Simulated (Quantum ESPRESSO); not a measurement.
How a calculation on Sb5O14 (P2_1/m, 38 atoms in the cell) responds to its settings

```
Sb5O14
1.0
    5.61086     0.00000     0.00000
    0.00000    16.88952     0.00000
   -1.62275     0.00000     5.38706
Sb O
10 28
Cartesian
  0.04330  10.80068   4.13381
  3.94481   6.08884   1.25324
  3.94481   2.35592   1.25324
  0.04330  14.53360   4.13381
  1.17073   7.10998   3.30631
  2.81739   9.77954   2.08075
  2.81739  15.55474   2.08075
  1.17073   1.33478   3.30631
  0.00000   8.44476   0.00000
  0.00000   0.00000   0.00000
  5.51068   6.51023   0.06567
 -1.52256  10.37929   5.32139
 -1.52256  14.95499   5.32139
  5.51068   1.93453   0.06567
  4.33654   4.22238   0.95044
 -0.34843  12.66714   4.43662
  1.60805  11.02075   2.98497
  2.38007   5.86877   2.40209
  2.38007   2.57599   2.40209
  1.60805  14.31353   2.98497
  1.24036   8.44831   1.67257
  2.74775   8.44121   3.71448
  2.74775   0.00355   3.71448
  1.24036  16.88597   1.67257
  3.97017   8.26962   1.21284
  0.01795   8.61990   4.17421
  0.01795  16.71438   4.17421
  3.97017   0.17514   1.21284
  1.12361   6.17312   5.03108
  2.86450  10.71640   0.35598
  2.86450  14.61788   0.35598
  1.12361   2.27164   5.03108
  4.47051  10.69917   2.53693
 -0.48239   6.19035   2.85013
 -0.48239   2.25441   2.85013
  4.47051  14.63511   2.53693
 -0.48805   4.22238   4.93831
  4.47617  12.66714   0.44874
```

Base run A: PBEsol, GBRV 1.5 ultrasoft (PBESOL) pseudopotentials (Quantum ESPRESSO 7.5), self-consistent single point.

Its settings: ecutwfc = 40 Ry; ecutrho = 200 Ry; occupations = smearing; smearing = gaussian; degauss = 0.0073499 Ry; potentials = {Sb: sb_pbesol_v1.4.uspp.F.UPF, O: o_pbesol_v1.2.uspp.F.UPF}; K_POINTS = automatic 3 1 3 0 0 0; conv_thr = 1e-10 Ry.

The starting cell comes from a database of computed structures (which also holds hypothetical and non-ambient phases and stackings), without a prior relaxation at this level. In the base run, with a pressure of about -3 GPa the cell is away from its equilibrium volume at this level. The run gives no clean gap (levels at the Fermi energy touch, overlap or are partly filled at this smearing), which alone does not show that the compound is a metal. All runs are without spin polarisation. Counted as Sb(V) and O(2−), the formula is short of electrons, which points to holes in the O 2p bands; a magnetic state, not tried here, may lie lower. Without a gap this mesh is coarse (it stands for a supercell whose shortest vector is 17 Å).

ΔF is the free energy per atom less that of run A. 

| run | degauss | ΔF (meV/atom) | pressure (GPa) | largest force (eV/Å) | TS (meV/atom) |
|---|---|---|---|---|---|
| A | 0.0073499 Ry | 0.00 | -3.40 | 0.409 | 6.8 |
| B | 0.000146997 Ry | 4.3 | -3.45 | 0.439 | 0.0 |
| C | 0.000734986 Ry | 4.2 | -3.45 | 0.442 | 0.2 |
| D | 0.0018375 Ry | 3.8 | -3.44 | 0.439 | 0.7 |
| E | 0.0036749 Ry | 2.9 | -3.43 | 0.428 | 2.3 |

Run C against A: The free energy goes up by 4.2 meV/atom, the pressure hardly changes (-3.40 to -3.45 GPa) and the largest force goes from 0.409 to 0.442 eV/Å.

Run D against A: The free energy rises by 3.8 meV/atom, the pressure hardly changes (-3.40 to -3.44 GPa) and the largest force goes from 0.409 to 0.439 eV/Å.
